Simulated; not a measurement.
Consider InP in the zinc blende structure (space group F-43m, No. 216; a = 5.9595 Å).

Method: DFT with PBE, PAW potentials and a 420 eV plane-wave cutoff, without spin-orbit coupling.

Its conduction minimum is a single valley at Γ with mass 0.037 mₑ.

Modification: electron doping at 7.0×10^21 cm⁻³ (0.370 per cell), with a uniform compensating background at fixed cell and a 300 K Fermi–Dirac width.

Where would a parabolic band put the Fermi level, and where does the calculation put it?

k_F = (3π²n)^(1/3) = 0.592 Å⁻¹, so ħ²k_F²/2m = 36 eV above the band edge at zero temperature. The calculation gives 1.70 eV (to 0.05 eV): the band is strongly non-parabolic or higher valleys fill at this density.

Charged cell with a jellium background: band edges are those of the host's band count, and energies are not comparable with the neutral cell. Effective masses come from finite differences of ±0.01 Å⁻¹. Relaxations can't break the symmetry they start with, and stability was not tested.
